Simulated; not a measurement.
Effect of tensor shear ε_xy = +1.16 % on Te

Take Te (space group P3_121, No. 152; a = 4.624 Å, c = 5.903 Å; made of chains) as the base. Axes: x lies along a and z along c of the hexagonal cell.

The change: a pure shear with ε_xy = ε_yx = 0.0116; the atoms relax in the strained cell.

The values are results of plane-wave PAW DFT at the r2SCAN level (unnamed code 500 eV), no spin-orbit coupling, not measurements. k-mesh 8×8×6 (Γ-centred); smearing 0.05 eV (Fermi–Dirac).

| quantity | base | changed | shift |
|---|---|---|---|
| volume per atom | 36.44 Å³ | 36.43 Å³ | -0.005 Å³ |
| space group | P3_121 (No. 152) | P1 (No. 1) | – |
| shortest interatomic distance | 2.827 Å | 2.823 Å | -0.004 Å |
| energy relative to the base (free energy F) | 0 meV/atom | +0.4 meV/atom | +0.4 meV/atom |
| pressure (mean of the normal stresses, compression positive) | 0.00 GPa | 0.01 GPa | +0.01 GPa |
| largest internal atomic displacement | – | 0.014 Å | – |
| stress (xx, yy, zz, yz, xz, xy; compression positive) | – | (0.01, 0.01, 0.01, 0.01, -0.19, -0.17) GPa | – |

Spin-orbit coupling, missing from the scalar runs, can matter with Te. No phonon test of stability was made. No dispersion term is included, though the crystal is made of layers, chains or molecules, so its spacings can come out too wide.
